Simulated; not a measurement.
## TlBr, response to strain

Take TlBr in the CsCl type structure (space group Pm-3m, No. 221) as the base.

```
CELL_PARAMETERS angstrom
      3.91453     0.00000     0.00000
      0.00000     3.91453     0.00000
      0.00000     0.00000     3.91453
ATOMIC_POSITIONS crystal
  Tl 0.00000 0.00000 0.00000
  Br 0.50000 0.50000 0.50000
```

Cartesian axes are those of the cell as printed.

Strains are applied to the cell and any free atomic positions relax.

Method: Kohn–Sham DFT with the PBEsol functional, run with PAW and 420 eV plane waves, scalar-relativistic without spin-orbit coupling.

Notes on the quantities. energy relative to the base: free energy F; pressure: mean of the normal stresses, compression positive.

| case | band gap | energy relative to the base | pressure | shortest interatomic distance |
|---|---|---|---|---|
| base | 1.59 eV | 0 meV/atom | 0.0 kbar | 6.406 bohr |
| tensor shear ε_xy = +1.71 % | 1.57 eV | +1.1 meV/atom | 0.4 kbar | 6.334 bohr |
| tensor shear ε_xy = +1.14 % | 1.58 eV | +0.5 meV/atom | 0.2 kbar | 6.358 bohr |
| tensor shear ε_xy = +0.86 % | 1.58 eV | +0.3 meV/atom | 0.1 kbar | 6.370 bohr |
| tensor shear ε_xy = +2.00 % | 1.57 eV | … | … | … |
| tensor shear ε_xy = +1.43 % | 1.58 eV | +0.8 meV/atom | 0.3 kbar | 6.345 bohr |
| tensor shear ε_xy = +0.29 % | 1.59 eV | 0.0 meV/atom | 0.0 kbar | 6.394 bohr |
| tensor shear ε_xy = +0.57 % | 1.59 eV | +0.1 meV/atom | 0.0 kbar | 6.382 bohr |

What belongs in the blanks?


- tensor shear ε_xy = +2.00 %, energy relative to the base: +1.5 meV/atom
- tensor shear ε_xy = +2.00 %, pressure: 0.6 kbar
- tensor shear ε_xy = +2.00 %, shortest interatomic distance: 6.321 bohr

With Tl present, leaving out spin-orbit coupling can change the band edges. No phonon test of stability was made.
